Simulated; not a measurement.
**A computed series for Mo: element substitutions**

Take Mo in the bcc (W type) structure (space group Im-3m, No. 229; a = 3.130 Å) as the base.

Each row replaces one element on all its sites; cell and atoms are relaxed.

The values are results of PBEsol/PAW, spin-orbit coupling left out, earlier PAW set, not measurements.

```
case         density  shortest interatomic distance
-------  -----------  -----------------------------
base     10.39 g/cm³                        2.710 Å
Mo → S    3.58 g/cm³                        2.682 Å
Mo → Nb          [?]                        2.833 Å
Mo → Sb          [?]                        3.230 Å
```

Q: Complete the table.

A: 
- Mo → Nb, density: 8.81 g/cm³
- Mo → Sb, density: 7.79 g/cm³

Whether these cells are dynamically stable was not tested. As relaxed here, S is a hypothetical phase, not in the database extracts checked. For Sb in this form, whether it has been made was not checked. The final runs are not spin-polarised. This is not the structure that Sb has at room temperature and ambient pressure.
